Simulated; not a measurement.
Reference: LiCd (Fd-3m), PBEsol, DFPT electron-phonon coupling, linearised Boltzmann equation (plane waves, PAW, scalar-relativistic); geometry: relaxed with this functional, without spin-orbit coupling.

CdLi is taken in the cubic space group Fd-3m, origin choice 1 (No. 227), Pearson symbol cF16. Cell: a = b = c = 6.600 Å, α = β = γ = 90.00°. Li on 8b has 4 Cd at 2.858 Å and 6 Cd at 3.300 Å and 4 Li at 2.858 Å. Cd on 8a has 4 Li at 2.858 Å and 6 Li at 3.300 Å and 4 Cd at 2.858 Å. (Neighbours: up to the widest gap in distance over summed covalent radii, below 1.35, at either atom.)
(The calculation used a cell of 4 atoms; values per cell refer to that cell.)

| Quantity | Result |
|---|---|
| resistivity at 300 K | 8.0 μΩ·cm |
| mean free path at 300 K | 13.0 nm |
| electron-phonon coupling λ | 0.39 |
| logarithmic mean phonon energy | 11.4 meV |

Question: Swap Cd for Zn, keeping the structure type. How do these values move?

Answer: LiZn (Fd-3m): volume per atom 18.0 to 13.9 Å³; resistivity at 300 K falls (8.0 μΩ·cm to 7.2 μΩ·cm); mean free path at 300 K falls (13.0 nm to 12.2 nm); electron-phonon coupling λ stays about the same (0.392 to 0.411); logarithmic mean phonon energy rises (11.4 meV to 17.0 meV).

Moves up to 5 % count as about the same. Metals; harmonic phonons alone scatter; means over directions. The mean free path is weighted by the current that each state carries. Halving the electron mesh moves these values by up to 3 %; q meshes are mostly untested. Some of the runs warned that the eigensolver left states short of its tolerance. Spin-orbit coupling is left out.

Computed structure with no diffraction record at hand here (it may be known, metastable or hypothetical): LiCd (Fd-3m).
